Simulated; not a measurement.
Functionals compared on H on the 1x1 (110) surface of NiAl (cut with top plane Al + Ni), one in a 2x2 cell, started at the site 'hollow Al-Ni-Ni', in the program (plane waves, PAW). The structure was relaxed with PBE; the other rows are single points on it, each with its references at the same level. Cutoff 420 eV (500 eV for r2SCAN).

Host crystal: NiAl, a metal or without a clear band gap (PBE).

Slab: 33 atoms, 6.3 Å thick at the start under the adsorbate (thin: gaps and levels are the slab's own); k 5x4x1, smearing 0.1 eV, dipole-corrected; 16 atoms held, the rest relaxed; held to the start's symmetry, so lower structures may exist; no spin (magnetic order not tried), no spin-orbit, no U, no dispersion correction. At the end it is bonded to 2 Ni. In PBE it is, or lies within 0.03 eV of, the lowest of the starts that converged. These notes are the PBE run's. Adsorption energies are against ½ H2(g). A negative adsorption energy means that the adsorbate is more stable on the surface than in its reference.

```tsv
functional	adsorption energy (eV)	work function of the top face (eV)	change of the work function (eV)	rough cost of the single point
PBE	-0.34	4.66	-0.09	–
RPBE	-0.18	4.55	-0.09	roughly 3 core-minutes
r2SCAN	-0.44	4.74	-0.10	very roughly 8 core-minutes
```

The program is a quantum-chemistry and plane-wave code.
